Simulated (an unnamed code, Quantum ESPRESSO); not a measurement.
Code comparison for SrCu2As2 (I4/mmm, 5 atoms in the cell)

Self-consistent single point.

```
CELL_PARAMETERS angstrom
     -2.11956     2.11956     5.48019
      2.11956    -2.11956     5.48019
      2.11956     2.11956    -5.48019
ATOMIC_POSITIONS crystal
  Sr 0.00000 0.00000 0.00000
  Cu 0.25000 0.75000 0.50000
  Cu 0.75000 0.25000 0.50000
  As 0.62973 0.62973 0.00000
  As 0.37027 0.37027 0.00000
```

All programs got the same cell, k-point mesh and kind of occupations (in the unnamed code's words: kpoints.mp_grid.grid = 6 6 6; scf.occupations.method = fermi_dirac; scf.occupations.width = 0.1 eV); potentials, basis and cutoffs are each program's usual ones.

```csv
code,model,pressure (GPa),largest force (eV/Å),cutoff
Quantum ESPRESSO,"PBEsol, PSlibrary PAW (PBE) pseudopotentials",-4.90,0.143,50 Ry
unnamed code,"PBEsol, PAW files made with PBE",-4.82,0.186,default
```

No clean gap comes from Quantum ESPRESSO and the unnamed code: levels at the Fermi energy touch, overlap or are partly filled at this smearing.

The starting cell comes from a database of computed structures (which also holds hypothetical and non-ambient phases and stackings), without a prior relaxation at this level. Its lattice was rescaled by a random factor within 2.5 % of one. On the unnamed code's run: Spin polarisation is off. With a pressure of about -5 GPa the cell is away from its equilibrium volume at this level. The run gives no clean gap (levels at the Fermi energy touch, overlap or are partly filled at this smearing), which alone does not show that the compound is a metal.

### Question
Why do the programs differ, and what cannot be compared?

### Answer
Differences of this kind can come from the potentials, where these differ, and from what each basis and cutoff leave unconverged. The valence holds different numbers of electrons (Quantum ESPRESSO 42, the unnamed code 78). The zero of total energies and Fermi levels follows the potentials and each program's conventions, so they are not compared here. The unnamed code's pressure is given at a fixed set of plane waves, as the other plane-wave codes print theirs; with its correction for the finite basis it is -4.77 GPa.

Left out of this page: ABINIT (with a known weakness of the program).

Keys are those of the unnamed code.
